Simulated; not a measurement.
**Point defect F interstitial in fcc Al**

Method: PBE, PAW (plane waves to 420 eV). Cell and caveats: 108-site cell; 4×4×4 shifted k-points; start: void with 6Al nearest; not converged in cell size; the relaxation kept the symmetry of the starting site.

Neighbours after relaxation, in Å: of the F atom: Al 2.24, Al 2.24, Al 2.24, Al 2.24, Al 2.24, Al 2.24.

Formation energies E_f are those of the neutral cell. Chemical conditions: host crystal and elements as references (Δμ(F) = 0.00 eV; F taken from its element, since no compound that bounds it was computed at this level; only phases computed here count, gases as isolated molecules at 0 K). Reference phases: F: F2 molecule in a box.

The name describes the start; the neighbours show where the added atom ended.

```json
[
 {"charge": "0", "moment (μB)": "not spin-polarised", "point group": "Oh", "largest move off a lattice site (Å)": "0.22", "E_f, host crystal and elements as references (eV)": "-1.06"}
]
```

Point groups are those of the whole cell at tolerances of 0.03 and 0.1 Å ("near" where only the looser one holds); none is given for unsettled states.

Not the lowest form: the same atoms on another site or from another start ended lower, by 1.09 eV at charge 0. The formation energy above is that of this configuration alone.
